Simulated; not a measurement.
Consider the formation energy of BN (P6₂22) from the elements. Reaction: B (R-3m) + 1/2 N2 (gas) → BN (P6₂22). A negative value means that the right-hand side lies lower. The value is per atom of the solid.

BN (P6₂22), 6 atoms in the cell; this is a structure built by hand that this text hasn't matched to a measured one, k-point mesh 18×18×6 on the run's own vectors.
```
BN
1.0
    2.59520     0.00000     0.00000
   -1.29760     2.24751     0.00000
    0.00000     0.00000     5.79889
B N
3 3
Direct
  0.50000   0.00000   0.66667
  0.00000   0.50000   0.33333
  0.50000   0.50000   0.00000
  0.50000   0.00000   0.16667
  0.00000   0.50000   0.83333
  0.50000   0.50000   0.50000
```

B (R-3m), 12 atoms in the cell, k-point mesh 8×8×8 on the run's own vectors. Conventional cell: a = 4.8609 Å, b = 4.8609 Å, c = 12.4623 Å, α = 90.00°, β = 90.00°, γ = 120.00°.

An isolated N2 molecule (singlet) in a box of 11 × 11 × 13 Å.

Computed with an electronic-structure code (plane waves, PAW), the program's default PAW set, cutoff 420 eV, 500 eV for r2SCAN. The structures are at rest with PBE+D3(BJ); other levels are single points on them. HSE06 runs on coarser k-point meshes, mended by the PBE difference between the two meshes. Neutral cells; Fermi-Dirac smearing of at most 0.05 eV in the solids, energies taken to zero width. The lattices are those relaxed with PBE+D3(BJ), so at other levels the solids can be strained, which adds to the spread. A dispersion term (D3(BJ), or D4 for r2SCAN) was computed beside these levels and is taken off wherever the name lacks it. Static lattices, no vibrational contributions. Cells are local rest points, mostly with their start's symmetry.

Task: What is the computed value (HSE06)?

Result: -0.31 eV/atom, for B (R-3m) + 1/2 N2 (gas) → BN (P6₂22).

Task: How does the value move with the functional?

Result: 
```json
[
 {"Method": "PBE+D3(BJ)", "value (eV/atom)": "-0.35", "less HSE06": "-0.04"},
 {"Method": "r2SCAN", "value (eV/atom)": "-0.33", "less HSE06": "-0.02"},
 {"Method": "r2SCAN+D4", "value (eV/atom)": "-0.38", "less HSE06": "-0.07"}
]
```

The levels shown span 0.07 eV/atom, from r2SCAN+D4 (-0.38) to HSE06 (-0.31).

The program is a quantum-chemistry and plane-wave code.
